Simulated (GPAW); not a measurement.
# Convergence series on AgCl (Fm-3m, 2 atoms in the cell)

```
CELL_PARAMETERS angstrom
      0.00000     2.75631     2.75631
      2.75631     0.00000     2.75631
      2.75631     2.75631     0.00000
ATOMIC_POSITIONS crystal
  Ag 0.00000 0.00000 0.00000
  Cl 0.50000 0.50000 0.50000
```

Level of theory: LDA (Perdew-Wang 92), GPAW PAW datasets LDA (gpaw-data 1.0.1) (plane waves; GPAW).

The starting cell comes from a database of computed structures (which also holds hypothetical and non-ambient phases and stackings), without a prior relaxation at this level. Its lattice was rescaled by a random factor within 2.5 % of one. In the base run, with a pressure of about -5 GPa the cell is away from its equilibrium volume at this level. The base run is the row 7 7 7; its gap is not converged in the mesh.

Held fixed: mode = pw; ecut = 550 eV; xc = LDA; mesh shift (steps) = 0.5 0.5 0.5; occupations.name = fermi-dirac; occupations.width = 0.02 eV; nbands = -4; convergence.forces = 0.001 eV/Å; convergence.bands = -2; symmetry.symmorphic = false; symmetry.tolerance = 0.0005; maxiter = 150.

ΔF is the free energy per atom less that of the last row (25 25 25).

| kpts | ΔF (meV/atom) | pressure (GPa) | gap on the mesh (eV) | k-points | plane waves |
|---|---|---|---|---|---|
| 1 1 1 | 1182.3 | 19.37 | – | 1 | 1224 |
| 2 2 2 | 16.2 | -4.82 | – | 2 | 1227 |
| 3 3 3 | 0.25 | -4.79 | 1.797 | 6 | 1239 |
| 4 4 4 | 0.03 | -4.80 | 1.594 | 10 | 1242 |
| 5 5 5 | 0.01 | -4.81 | 1.116 | 19 | 1242 |
| 6 6 6 | 0.00 | -4.80 | 1.080 | 28 | 1243 |
| 7 7 7 | -0.01 | -4.80 | 0.880 | 44 | 1244 |
| 8 8 8 | 0.00 | -4.81 | 0.879 | 60 | 1243 |
| 10 10 10 | 0.00 | -4.81 | 0.781 | 110 | 1243 |
| 11 11 11 | 0.00 | -4.81 | 0.717 | 146 | 1244 |
| 14 14 14 | 0.00 | -4.81 | 0.693 | 280 | 1243 |
| 16 16 16 | 0.00 | -4.81 | 0.671 | 408 | 1244 |
| 20 20 20 | 0.00 | -4.81 | 0.645 | 770 | 1244 |
| 25 25 25 | 0.00 | -4.81 | 0.621 | 1469 | 1244 |

Energy within 1 meV/atom of the last row: from kpts = 3 3 3 on; the one before it is off by 16 meV/atom.

Gaps are taken between levels on the mesh. With the half-step shift no mesh holds Γ, where the conduction band has its minimum, so the gaps come out too large and still fall at 25 25 25, long after the energy has settled.
